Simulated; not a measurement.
Starting structure for H2S on monolayer 1H MoS2, one in a 3x3 cell, started at the site 'hollow S-S-S'.

Host crystal: monolayer 1H MoS2, with a band gap (PBE, scalar-relativistic without spin-orbit coupling).

```xyz
30
Lattice="9.5540 0.0000 0.0000 -4.7770 8.2740 0.0000 0.0000 0.0000 22.5000" Properties=species:S:1:pos:R:3 pbc="T T T"
Mo     0.0000     1.8387    11.2500
Mo    -1.5923     4.5967    11.2500
Mo    -3.1847     7.3546    11.2500
Mo     3.1847     1.8387    11.2500
Mo     1.5923     4.5967    11.2500
Mo     0.0000     7.3546    11.2500
Mo     6.3693     1.8387    11.2500
Mo     4.7770     4.5967    11.2500
Mo     3.1847     7.3546    11.2500
S      1.5923     0.9193    12.8127
S      0.0000     3.6773    12.8127
S     -1.5923     6.4353    12.8127
S      4.7770     0.9193    12.8127
S      3.1847     3.6773    12.8127
S      1.5923     6.4353    12.8127
S      7.9616     0.9193    12.8127
S      6.3693     3.6773    12.8127
S      4.7770     6.4353    12.8127
S      1.5923     0.9193     9.6873
S      0.0000     3.6773     9.6873
S     -1.5923     6.4353     9.6873
S      4.7770     0.9193     9.6873
S      3.1847     3.6773     9.6873
S      1.5923     6.4353     9.6873
S      7.9616     0.9193     9.6873
S      6.3693     3.6773     9.6873
S      4.7770     6.4353     9.6873
S      0.0000     0.0000    14.6727
H      0.9300     0.9700    14.7727
H      0.9300    -0.9700    14.7727
```

These are PBE with D3(BJ) dispersion (plane waves to 420 eV, PAW) values and carry that method's errors.

Model: 30-atom slab, 2x2x1 mesh, Fermi-Dirac 0.01 eV, dipole correction, 1 atoms held, the rest relaxed; no symmetry held; no spin, no spin-orbit, no U. Held atoms (counted from 1): 5.

Task: Which atoms move most when this structure relaxes, how far, and what energy is gained?

Result: the energy falls by 1.49 eV. At the end no host atom lies within bonding distance. In D3-corrected PBE it is, or lies within 0.03 eV of, the lowest of the starts that converged. Moves over a fifth of the largest (Å, atoms counted from 1):

```csv
atom,Δx,Δy,Δz
S28,0.01,-0.04,1.32
H29,-0.56,0.26,0.91
H30,0.30,0.47,0.87
```

Path of the relaxation:

```tsv
step	E − E_final (eV)	largest force component (eV/Å)
1	1.490	2.600
4	0.283	0.905
6	0.057	0.257
9	0.003	0.064
11	0.002	0.022
14	0.001	0.061
16	0.000	0.071
19	0.000	0.006
```
